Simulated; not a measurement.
The parent structure is SnSe in the GeS type structure (space group Pnma, No. 62; a = 11.493 Å, b = 4.169 Å, c = 4.385 Å; layered, stacked along the Cartesian x axis).

All numbers come from PBE-D3(BJ), PAW, 420 eV (no spin-orbit coupling).

Before the change:

The In-plane lattice parameter a is 4.169 Å and the shortest interatomic distance is 2.766 Å.

The change: a free-standing slab of 3 layers (6 atoms, 2 a layer) is cut normal to the stacking axis, with 15 Å of vacuum and the in-plane cell relaxed.

Task: What happens to the excess energy per area of both faces, in-plane lattice parameter a, shortest interatomic distance and thickness between the outermost nuclei?

Result: The excess energy per area of both faces (slab less bulk energy over the cell's area: twice a surface energy) comes out as 0.85 J/m²; the in-plane lattice parameter a shrinks by 0.084 Å to 4.085 Å; the shortest interatomic distance falls by 0.068 Å (2.766 Å → 2.698 Å); the thickness between the outermost nuclei is 6.11 Å.

Slab and bulk use different k-meshes, which limits the precision of the excess energy. Whether these cells are dynamically stable was not tested. The program warned that a D3 coordination switch lies within reach, so dispersion energies are less smooth here.
